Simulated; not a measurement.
Step 11 of a relaxation of a melt-quenched model of amorphous Si33N44H4 on rock-salt TaN (001). It is a model cell: composition and starting density were chosen by hand.

```xyz
145
Lattice="8.8344 0.0000 0.0000 0.0000 8.8344 0.0000 0.0000 0.0000 21.3433" Properties=species:S:1:pos:R:3 pbc="T T T"
N      2.1846     8.9134     0.3881
N     -0.0475     2.2929     0.5010
N      2.2586     4.5145     0.5532
N      0.0138     6.6950    20.9207
N      6.6425     0.1284     0.5139
N      4.4074     2.3467     0.2100
N      6.6596     4.5333     0.4554
N      4.4917     6.7918     0.0955
N      2.0864     2.3977     2.5779
N      0.1311     8.9264     2.5205
N      2.2262     6.7727     2.6167
N      0.1415     4.4922     2.5710
N      6.5211     2.3063     2.5414
N      4.5235     8.8518     2.7083
N      6.5988     6.7206     2.5866
N      4.5203     4.4520     2.6281
N      2.1208     8.7928     4.8170
N      0.1660     2.2825     4.7930
N      2.0963     4.3352     4.9716
N      0.0949     6.7164     4.6898
N      6.5821     8.8512     5.0490
N      4.5428     2.3672     4.7317
N      6.5287     4.4390     5.0172
N      4.5098     6.7499     4.6569
N      2.3143     2.1905     6.8432
N      0.0150     0.0602     6.8485
N      2.1131     6.6222     7.0913
N      0.0029     4.4171     6.9566
N      6.6429     2.2050     7.0869
N      4.5199     0.0291     7.2118
N      6.5093     6.6635     7.0903
N      4.4558     4.3899     7.0700
Ta     8.8097    -0.0245     0.3556
Ta     2.2898     2.2361     0.4721
Ta     8.8358     4.5892     0.4055
Ta     2.1384     6.7517     0.3324
Ta     4.4325     9.0452     0.4254
Ta     6.5634     2.3031     0.2529
Ta     4.4240     4.4935     0.3105
Ta     6.8162     6.7360     0.2897
Ta     8.7123     2.2963     2.6201
Ta     2.3358     9.0129     2.6370
Ta     8.8498     6.7031     2.4558
Ta     2.3457     4.5682     2.7819
Ta     4.3479     2.2396     2.4517
Ta     6.7256     8.9305     2.7254
Ta     4.3966     6.6605     2.3681
Ta     6.7299     4.5232     2.7453
Ta     8.7291     8.9278     4.7099
Ta     2.3821     2.1308     4.7287
Ta     8.7317     4.5132     4.7612
Ta     2.2835     6.5625     4.8689
Ta     4.3802     0.0709     4.9322
Ta     6.7041     2.2358     4.8077
Ta     4.3191     4.6028     4.8731
Ta     6.7235     6.6465     4.9003
Ta     8.7604     2.2351     6.9227
Ta     2.3822     8.7495     7.0458
Ta     8.6716     6.6650     7.2395
Ta     2.2982     4.5012     7.1243
Ta     4.4497     2.1610     6.8325
Ta     6.5873     0.0143     7.4663
Ta     4.3944     6.6430     7.1292
Ta     6.6239     4.4414     7.3363
Si     7.2232     2.1286    18.0428
Si     2.4036     4.6843    16.0840
Si     8.2013     5.5082     9.6114
Si     3.5040     1.2105    18.7514
Si     3.7114     5.1747    10.0998
Si     8.0237     0.2863    15.7612
Si     6.3245     4.1644    15.8614
Si     1.5501     8.7393    14.0694
Si     1.2152     3.1553     9.9215
Si     6.6870     2.5476    13.5512
Si     8.8407     1.3580    12.1529
Si     5.8466     4.0010    10.8396
Si     4.2362     4.5478    14.6546
Si     1.3269     3.5040    18.6884
Si     8.6243     6.2234    16.2067
Si     6.1433     7.0969    14.5893
Si     1.0591     0.6603     9.6530
Si     2.2178     6.0954    12.7115
Si     8.3155     7.1150    12.4226
Si     3.9108    -0.1105    13.1567
Si     0.5391     6.0890    19.3729
Si     3.4518     5.6993    18.6839
Si     5.0483     3.0724    18.7629
Si     2.1993     7.3158    17.2793
Si     8.1034     8.0649     9.5341
Si     5.8695     0.8560    10.9638
Si     3.5089     7.7127    10.2307
Si     7.6513     8.1062    18.5990
Si     0.9948     0.9959    18.5902
Si     4.8498     7.3062    19.5578
Si     8.6327     4.2870    12.2703
Si     8.8529     2.9945    15.8394
Si     2.0508     2.7832    13.7549
N      2.7980     6.3340    11.1275
N      0.5129     5.7662    12.9410
N      5.4324     5.6525    15.2988
N      8.0216     4.5759    15.8954
N      0.8587     0.2400    15.5469
N      5.1708     2.3985    10.6334
N      7.0286     1.3303    12.2314
N      9.0039     4.2982    10.6005
N      0.3485     8.5982    12.7767
N      6.5981     0.2047     9.4817
N      0.1749     2.4679    17.6500
N      6.4676     2.3137    19.5860
N      0.4940     2.0803     8.7821
N      2.3140     9.0157    17.8295
N      6.7214     6.8873    13.0043
N      5.4104     3.2469    14.5662
N      6.0845     3.3112    17.3492
N      2.0437     2.1024    19.5141
N      2.7206     7.4817    13.6050
N      8.7721     6.8738    17.8979
N      3.0935     4.3830    13.1948
N      2.5302     4.3474    17.7776
N      6.6913     4.5377     9.3308
N      4.5106    -0.2072    11.4889
N      1.6251     3.3164    15.3438
N      7.6582     1.9643    15.0445
N      6.8995     3.9730    12.3609
N      2.5530     4.0951     9.2311
N      1.2658     1.7075    11.0172
N      4.2681     6.5591     9.1536
N      4.3570     8.9387    19.7134
N      4.4281     4.4592    19.5862
N      2.7563     1.1996    13.6023
N      0.4629     2.8635    13.0361
N     -0.1290     0.2392    19.5805
N      8.0358     6.8465    10.7372
N      2.5155     8.7191     9.1945
N      1.5115     6.2128    15.9827
N      2.1973     6.4569    19.6465
N      0.2788     4.4233    19.6332
N      6.5585     7.1974    19.5644
N      7.5553     7.4226    15.5029
N      5.1531     8.5460    14.4087
N      7.2388     0.4806    17.3687
H      3.6675     4.1773    12.3362
H      4.3311     2.4825    10.0652
H      4.7675     0.0986    15.2741
H      6.0622     6.7175    12.2472
```

Calculation: PBE, scalar-relativistic without spin-orbit coupling (plane waves to 420 eV, PAW). Sampling: a 2×2×1 Γ-centred mesh; Fermi-Dirac width 0.1 eV; no spin polarisation.

Question: Predict the force on each atom.

Answer: 
| atom | Fx | Fy | Fz |
|---|---|---|---|
| N1 | 0.05 | 0.03 | 0.10 |
| N2 | 0.08 | 0.00 | 0.00 |
| N3 | 0.02 | -0.08 | 0.05 |
| N4 | -0.02 | 0.03 | 0.05 |
| N5 | -0.02 | -0.01 | -0.04 |
| N6 | -0.05 | 0.00 | -0.06 |
| N7 | 0.01 | 0.00 | 0.03 |
| N8 | 0.02 | -0.07 | -0.06 |
| N9 | 0.01 | 0.02 | -0.07 |
| N10 | -0.03 | -0.01 | -0.02 |
| N11 | 0.01 | 0.01 | -0.01 |
| N12 | -0.04 | 0.00 | 0.02 |
| N13 | 0.01 | 0.00 | 0.08 |
| N14 | -0.07 | 0.00 | -0.01 |
| N15 | 0.01 | 0.01 | -0.04 |
| N16 | 0.02 | 0.00 | -0.05 |
| N17 | 0.01 | -0.07 | 0.10 |
| N18 | 0.02 | 0.05 | 0.03 |
| N19 | 0.06 | -0.02 | 0.11 |
| N20 | -0.02 | -0.01 | 0.04 |
| N21 | 0.00 | -0.01 | -0.03 |
| N22 | -0.05 | 0.00 | -0.02 |
| N23 | 0.04 | 0.03 | -0.01 |
| N24 | 0.00 | 0.04 | 0.01 |
| N25 | 0.01 | -0.01 | -0.05 |
| N26 | -0.02 | -0.03 | 0.00 |
| N27 | -0.01 | -0.01 | 0.03 |
| N28 | 0.00 | -0.02 | -0.01 |
| N29 | 0.02 | 0.02 | 0.02 |
| N30 | 0.02 | 0.00 | 0.03 |
| N31 | 0.04 | -0.04 | -0.03 |
| N32 | 0.08 | 0.02 | -0.10 |
| Ta33 | -0.01 | -0.07 | -0.02 |
| Ta34 | 0.00 | -0.01 | -0.01 |
| Ta35 | -0.08 | -0.01 | -0.05 |
| Ta36 | -0.01 | 0.03 | 0.07 |
| Ta37 | 0.06 | 0.05 | -0.03 |
| Ta38 | 0.01 | 0.02 | 0.04 |
| Ta39 | 0.06 | -0.04 | -0.02 |
| Ta40 | 0.05 | -0.01 | 0.01 |
| Ta41 | -0.06 | -0.11 | 0.02 |
| Ta42 | 0.01 | 0.10 | 0.08 |
| Ta43 | -0.01 | 0.03 | -0.05 |
| Ta44 | -0.02 | -0.02 | -0.01 |
| Ta45 | 0.10 | 0.06 | -0.07 |
| Ta46 | 0.05 | 0.01 | 0.04 |
| Ta47 | 0.03 | -0.04 | 0.05 |
| Ta48 | 0.07 | 0.02 | 0.01 |
| Ta49 | 0.02 | 0.09 | 0.02 |
| Ta50 | -0.01 | -0.04 | 0.02 |
| Ta51 | -0.03 | -0.10 | 0.06 |
| Ta52 | 0.00 | -0.03 | 0.01 |
| Ta53 | 0.04 | 0.01 | 0.01 |
| Ta54 | 0.03 | 0.03 | 0.00 |
| Ta55 | 0.04 | 0.00 | 0.03 |
| Ta56 | 0.03 | -0.04 | 0.00 |
| Ta57 | -0.01 | 0.03 | -0.01 |
| Ta58 | 0.03 | 0.03 | -0.04 |
| Ta59 | -0.01 | 0.00 | -0.01 |
| Ta60 | 0.07 | 0.07 | -0.17 |
| Ta61 | 0.01 | -0.05 | 0.02 |
| Ta62 | -0.01 | 0.06 | -0.03 |
| Ta63 | 0.06 | 0.06 | -0.28 |
| Ta64 | 0.06 | -0.01 | 0.29 |
| Si65 | -0.04 | -0.02 | 0.10 |
| Si66 | 0.02 | -0.02 | 0.07 |
| Si67 | -0.07 | -0.05 | 0.05 |
| Si68 | 0.06 | 0.03 | 0.10 |
| Si69 | -0.69 | 0.49 | -0.57 |
| Si70 | -0.07 | 0.08 | 0.03 |
| Si71 | -0.05 | 0.01 | -0.02 |
| Si72 | -0.05 | 0.04 | -0.02 |
| Si73 | 0.11 | -0.10 | -0.11 |
| Si74 | 0.00 | 0.32 | -0.20 |
| Si75 | -0.03 | -0.08 | -0.02 |
| Si76 | 0.28 | -0.42 | -0.38 |
| Si77 | 0.03 | -0.01 | 0.04 |
| Si78 | 0.09 | 0.01 | 0.03 |
| Si79 | 0.00 | 0.03 | 0.04 |
| Si80 | -0.07 | -0.01 | 0.03 |
| Si81 | -0.09 | -0.08 | -0.04 |
| Si82 | -0.28 | 0.06 | -0.04 |
| Si83 | -0.06 | -0.03 | 0.02 |
| Si84 | -0.01 | 0.06 | -0.02 |
| Si85 | 0.04 | 0.17 | -0.04 |
| Si86 | 0.04 | -0.03 | -0.11 |
| Si87 | 0.03 | 0.04 | 0.00 |
| Si88 | 0.01 | 0.08 | -0.33 |
| Si89 | -0.01 | 0.05 | -0.01 |
| Si90 | -0.11 | 0.20 | -0.07 |
| Si91 | 0.04 | 0.17 | -0.05 |
| Si92 | 0.04 | 0.03 | 0.05 |
| Si93 | 0.05 | 0.15 | -0.03 |
| Si94 | -0.08 | -0.08 | 0.25 |
| Si95 | -0.53 | -0.08 | 0.03 |
| Si96 | -0.15 | 0.00 | -0.08 |
| Si97 | -0.12 | -0.04 | -0.13 |
| N98 | 0.44 | -0.39 | 0.25 |
| N99 | 0.10 | 0.05 | -0.04 |
| N100 | -0.08 | 0.03 | 0.03 |
| N101 | -0.02 | 0.02 | -0.03 |
| N102 | 0.04 | -0.17 | 0.06 |
| N103 | 0.19 | 0.55 | 0.22 |
| N104 | -0.02 | -0.14 | 0.03 |
| N105 | 0.50 | 0.21 | -0.12 |
| N106 | -0.13 | 0.03 | 0.07 |
| N107 | 0.04 | -0.02 | 0.09 |
| N108 | 0.08 | -0.08 | -0.05 |
| N109 | 0.03 | 0.03 | -0.06 |
| N110 | 0.18 | 0.09 | 0.02 |
| N111 | 0.00 | 0.20 | 0.02 |
| N112 | -0.11 | -0.02 | 0.00 |
| N113 | 0.05 | -0.04 | -0.02 |
| N114 | 0.05 | -0.02 | -0.01 |
| N115 | -0.02 | -0.02 | -0.07 |
| N116 | 0.03 | -0.01 | -0.13 |
| N117 | 0.03 | -0.05 | -0.07 |
| N118 | 0.06 | -0.06 | -0.28 |
| N119 | -0.23 | 0.11 | -0.07 |
| N120 | -0.17 | -0.04 | 0.54 |
| N121 | -0.05 | -0.08 | -0.01 |
| N122 | 0.06 | 0.03 | 0.03 |
| N123 | 0.00 | -0.09 | 0.03 |
| N124 | -0.07 | -0.02 | -0.38 |
| N125 | 0.39 | -0.26 | 0.44 |
| N126 | 0.13 | 0.04 | 0.09 |
| N127 | 0.12 | -0.12 | 0.29 |
| N128 | -0.02 | -0.04 | -0.05 |
| N129 | -0.04 | -0.03 | 0.11 |
| N130 | -0.03 | -0.03 | 0.18 |
| N131 | -0.06 | 0.15 | 0.05 |
| N132 | 0.06 | -0.05 | -0.09 |
| N133 | -0.02 | -0.06 | -0.03 |
| N134 | 0.03 | 0.00 | 0.14 |
| N135 | -0.04 | -0.13 | -0.10 |
| N136 | -0.13 | -0.19 | 0.11 |
| N137 | 0.04 | 0.01 | 0.02 |
| N138 | 0.01 | 0.02 | -0.05 |
| N139 | 0.00 | -0.08 | -0.09 |
| N140 | -0.05 | -0.01 | -0.03 |
| N141 | 0.07 | -0.01 | -0.09 |
| H142 | -0.20 | -0.07 | 0.33 |
| H143 | -0.37 | -0.28 | 0.01 |
| H144 | -0.02 | 0.03 | 0.06 |
| H145 | 0.09 | 0.07 | -0.01 |
(forces in eV/Å)
